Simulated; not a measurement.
Base system: MgSe in the rock salt structure (space group Fm-3m, No. 225; a = 5.473 Å). Axes: x, y, z lie along the cube axes.

The values are results of r2SCAN/PAW, spin-orbit coupling left out, earlier PAW set, not measurements.

A first run, uniaxial strain ε_zz = +0.85 %, gives secant values C11 ≈ 120 GPa and C12 ≈ 36 GPa from its stress. A second run applies isotropic strain −1.32 %.

Question: What does linear elasticity predict for the bulk modulus −ΔP/(ΔV/V₀) in the second run, and what does the run give?

Answer: Linear elasticity: (C11 + 2 C12)/3 = 64 GPa. The run gives 73 GPa; any difference comes from nonlinear terms at these strains and numerical noise.

Whether these cells are dynamically stable was not tested.
